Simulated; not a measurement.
# SnSe2 under a change: tensor shear ε_xz = +0.87 %

Consider SnSe2 in the CdI2 type structure (space group P-3m1, No. 164; a = 3.840 Å, c = 6.006 Å; layered, stacked along the Cartesian z axis). Axes: x lies along a and z along c of the hexagonal cell.

Perturbation: tensor shear ε_xz = +0.87 % (engineering shear γ = 0.0174), atoms relaxed at fixed cell.

Level of theory: PBE-D3(BJ), PAW, cutoff 420 eV, spin-orbit coupling left out. k-mesh 10×10×6 (Γ-centred); smearing 0.05 eV (Fermi–Dirac).

Volume per atom: 25.57 Å³ (base 25.57 Å³)
Space group: P-1 (No. 2) (base P-3m1 (No. 164))
Shortest interatomic distance: 272.5 pm (base 273.0 pm)
Energy relative to the base (free energy F): +0.3 meV/atom
Pressure (mean of the normal stresses, compression positive): 0.02 GPa (base 0.00 GPa)
Band gap: 0.36 eV (base 0.36 eV)
Gap character: indirect, k = (0.100, 0.100, 0) in the run's primitive reciprocal basis → k = (0.400, 0, -1/3) in the run's primitive reciprocal basis
Largest internal atomic displacement: 0.020 Å
Stress (xx, yy, zz, yz, xz, xy; compression positive): (0.01, 0.01, 0.03, -0.01, -0.19, 0.04) GPa

The cells carry an imposed strain or load. No phonon test of stability was made. Labels are those of the standard path for the cell's own space group.
